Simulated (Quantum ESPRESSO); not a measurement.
Quantum ESPRESSO run on HfO₂ (P4_2/nmc, 6 atoms in the cell): self-consistent single point

Method: LDA (PZ), GBRV 1.5 ultrasoft (LDA) pseudopotentials (plane waves; Quantum ESPRESSO).

Input as run:

```fortran
&control
 calculation = 'scf'
 outdir = './work'
 pseudo_dir = './'
 tprnfor = .true.
 tstress = .true.
/
&system
 ibrav = 0
 nat = 6
 ntyp = 2
 ecutwfc = 40
 ecutrho = 320
 occupations = 'fixed'
 nbnd = 28
/
&electrons
 conv_thr = 1.0d-9
 mixing_beta = 0.3
/
ATOMIC_SPECIES
Hf   178.4900  hf_lda_v1.uspp.F.UPF
O     15.9990  o_lda_v1.2.uspp.F.UPF
CELL_PARAMETERS angstrom
   3.60676500     0.00000000     0.00000000
   0.00000000     3.60676500     0.00000000
   0.00000000     0.00000000     5.24271400
ATOMIC_POSITIONS crystal
Hf    0.50000000    0.50000000    0.50000000
Hf    0.00000000    0.00000000    0.00000000
O     0.00000000    0.50000000    0.69721000
O     0.00000000    0.50000000    0.19721000
O     0.50000000    0.00000000    0.80279000
O     0.50000000    0.00000000    0.30279000
K_POINTS automatic
9 9 6  0 0 0
```

Output, abridged:

```
     Message from routine setup:
     using ibrav=0 with symmetry is DISCOURAGED, use correct ibrav instead
     G-vector sticks info
     --------------------
     sticks:   dense  smooth     PW     G-vecs:    dense   smooth      PW
     Sum        1185     593    177                44497    15759    2679

     bravais-lattice index     =            0
     lattice parameter (alat)  =       6.8158  a.u.
     unit-cell volume          =     460.2443 (a.u.)^3
     number of atoms/cell      =            6
     number of atomic types    =            2
     number of electrons       =        48.00
     number of Kohn-Sham states=           28
     kinetic-energy cutoff     =      40.0000  Ry
     charge density cutoff     =     320.0000  Ry
     scf convergence threshold =      1.0E-09
     mixing beta               =       0.3000
     number of iterations used =            8  plain     mixing
     Exchange-correlation= SLA  PZ   NOGX NOGC
                           (   1   1   0   0   0   0   0)

     crystal axes: (cart. coord. in units of alat)
               a(1) = (   1.000000   0.000000   0.000000 )
               a(2) = (   0.000000   1.000000   0.000000 )
               a(3) = (   0.000000   0.000000   1.453578 )

     reciprocal axes: (cart. coord. in units 2 pi/alat)
               b(1) = (  1.000000  0.000000  0.000000 )
               b(2) = (  0.000000  1.000000  0.000000 )
               b(3) = (  0.000000  0.000000  0.687958 )

     ./hf_lda_v1.uspp.F.UPF
     Pseudo is Ultrasoft + core correction, Zval = 12.0
     Using radial grid of  921 points,  8 beta functions with:
     Q(r) pseudized with  6 coefficients,  rinner =    1.200   1.200   1.200
                                                       1.200   1.200   1.200
                                                       1.200

     ./o_lda_v1.2.uspp.F.UPF
     Pseudo is Ultrasoft + core correction, Zval =  6.0
     Using radial grid of  737 points,  5 beta functions with:
     Q(r) pseudized with  8 coefficients,  rinner =    0.900   0.900   0.900
                                                       0.900   0.900

     atomic species   valence    mass     pseudopotential
     Hf               12.00   178.49000     Hf( 1.00)
     O                 6.00    15.99900     O ( 1.00)

     16 Sym. Ops., with inversion, found ( 8 have fractional translation)

   Cartesian axes

     site n.     atom                  positions (alat units)
         1        Hf     tau(   1) = (   0.5000000   0.5000000   0.7267890  )
         2        Hf     tau(   2) = (   0.0000000   0.0000000   0.0000000  )
         3        O      tau(   3) = (   0.0000000   0.5000000   1.0134491  )
         4        O      tau(   4) = (   0.0000000   0.5000000   0.2866601  )
         5        O      tau(   5) = (   0.5000000   0.0000000   1.1669178  )
         6        O      tau(   6) = (   0.5000000   0.0000000   0.4401289  )

     number of k points=    60
                       cart. coord. in units 2pi/alat
        k(    1) = (   0.0000000   0.0000000   0.0000000), wk =   0.0041152
        k(    2) = (   0.0000000   0.0000000   0.1146596), wk =   0.0082305
        k(    3) = (   0.0000000   0.0000000   0.2293192), wk =   0.0082305
   [... 57 lines left out ...]

     Dense  grid:    44497 G-vectors     FFT dimensions: (  40,  40,  60)

     Smooth grid:    15759 G-vectors     FFT dimensions: (  30,  30,  40)

     Initial potential from superposition of free atoms

     starting charge      44.0000, renormalised to      48.0000

     negative rho (up, down):  2.410E-01 0.000E+00

     Self-consistent Calculation

     iteration #  1     ecut=    40.00 Ry     beta= 0.30
     Davidson diagonalization with overlap
     ethr =  1.00E-02,  avg # of iterations =  2.3

     negative rho (up, down):  2.344E-01 0.000E+00

     total energy              =    -447.46050550 Ry
     estimated scf accuracy    <       2.03614428 Ry

     iteration #  2     ecut=    40.00 Ry     beta= 0.30
     Davidson diagonalization with overlap
     ethr =  4.24E-03,  avg # of iterations =  1.2

     negative rho (up, down):  2.310E-01 0.000E+00

     total energy              =    -447.21922020 Ry
     estimated scf accuracy    <       0.59789505 Ry

     iteration #  3     ecut=    40.00 Ry     beta= 0.30
     Davidson diagonalization with overlap
     ethr =  1.25E-03,  avg # of iterations =  2.6

     negative rho (up, down):  2.328E-01 0.000E+00

     total energy              =    -447.29094181 Ry
     estimated scf accuracy    <       0.06017605 Ry

   [... 5 blocks of this kind left out ...]

     iteration #  9     ecut=    40.00 Ry     beta= 0.30
     Davidson diagonalization with overlap
     ethr =  2.36E-10,  avg # of iterations =  4.9

     negative rho (up, down):  2.349E-01 0.000E+00

     total energy              =    -447.30687031 Ry
     estimated scf accuracy    <       0.00000033 Ry

     iteration # 10     ecut=    40.00 Ry     beta= 0.30
     Davidson diagonalization with overlap
     ethr =  2.36E-10,  avg # of iterations =  3.0

     negative rho (up, down):  2.349E-01 0.000E+00

     End of self-consistent calculation

          k = 0.0000 0.0000 0.0000 (  1939 PWs)   bands (ev):

   -49.7074 -49.6935 -18.6741 -18.3559 -18.3559 -18.3044 -18.2574 -18.2574
    -6.9560  -5.3459  -5.0699  -4.4149   5.3934   6.0066   6.1928   6.1928
     8.0135   8.0135   9.3240   9.3240   9.9386  10.4904  10.5522  10.5522
    15.0508  15.1168  16.2616  16.7315

          k = 0.0000 0.0000 0.1147 (  1964 PWs)   bands (ev):

   -49.7065 -49.6945 -18.6516 -18.3494 -18.3494 -18.3314 -18.2642 -18.2642
    -6.8467  -5.2887  -5.2257  -4.4777   5.6383   6.2570   6.2612   6.2612
     7.7644   7.7644   9.5109   9.5272   9.5272  10.0690  10.5709  10.5709
    15.1937  15.1948  16.2601  16.3774

   [... 58 blocks of this kind left out ...]

     highest occupied, lowest unoccupied level (ev):    10.6272   15.0508

!    total energy              =    -447.30687039 Ry
     estimated scf accuracy    <          9.6E-10 Ry

     The total energy is the sum of the following terms:
     one-electron contribution =     -58.75860802 Ry
     hartree contribution      =      57.15576956 Ry
     xc contribution           =    -179.56390961 Ry
     ewald contribution        =    -266.14012233 Ry

     convergence has been achieved in  10 iterations

     negative rho (up, down):  2.349E-01 0.000E+00

     Forces acting on atoms (cartesian axes, Ry/au):

     atom    1 type  1   force =     0.00000000    0.00000000    0.00000000
     atom    2 type  1   force =     0.00000000    0.00000000    0.00000000
     atom    3 type  2   force =     0.00000000    0.00000000   -0.00715936
     atom    4 type  2   force =     0.00000000    0.00000000   -0.00715936
     atom    5 type  2   force =     0.00000000    0.00000000    0.00715936
     atom    6 type  2   force =     0.00000000    0.00000000    0.00715936

     Total force =     0.014319     Total SCF correction =     0.000024

     negative rho (up, down):  2.349E-01 0.000E+00
          total   stress  (Ry/bohr**3)                   (kbar)     P=     -159.76
  -0.00110321   0.00000000   0.00000000         -162.29        0.00        0.00
   0.00000000  -0.00110321   0.00000000            0.00     -162.29        0.00
   0.00000000   0.00000000  -0.00105164            0.00        0.00     -154.70

   JOB DONE.
```

The run converged in 10 iterations.

The starting cell comes from a database of computed structures (which also holds hypothetical and non-ambient phases and stackings), without a prior relaxation at this level. Its lattice was rescaled by a random factor within 2.5 % of one. Spin-orbit coupling is off. With a pressure of about -16 GPa the cell is away from its equilibrium volume at this level.

Cost on one core of a shared machine: roughly 70 s.
